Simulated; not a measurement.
## Fermi-surface data of GaSb (Immm)

```xyz
2
Lattice="-1.5852 2.5373 2.8168 1.5852 -2.5373 2.8168 1.5852 2.5373 -2.8168" Properties=species:S:1:pos:R:3 pbc="T T T"
Ga     0.0000     0.0000     0.0000
Sb     0.0000     0.0000     2.8168
```

Calculation: r2SCAN, rigid bands (plane waves, PAW, scalar-relativistic). Condition of this run: functional r2SCAN on the same cell. How the cell was made: cell and atoms relaxed with PBEsol.

* **density of states at the Fermi level**: 0.697 states/(eV·cell), both spins
* **bare Sommerfeld coefficient**: 0.82 mJ/(mol of atoms·K²)
* **Drude plasma energy**: 9.4 (x), 8.3 (y), 9.1 (z) eV
* **root-mean-square Fermi velocity**: 1.4e6 m/s
* **resistivity times τ**: 5.6 (x), 7.1 (y), 5.9 (z) ×10⁻²² Ω·m·s

A metal at this level (no band gap); rigid bands, thermally averaged at 300 K, both spins. Spin-orbit coupling is left out. τ is one relaxation time for all states.

GaSb (Immm) is not the form stable at room temperature and pressure; it is a metastable, high-pressure, high- or low-temperature or hypothetical form.
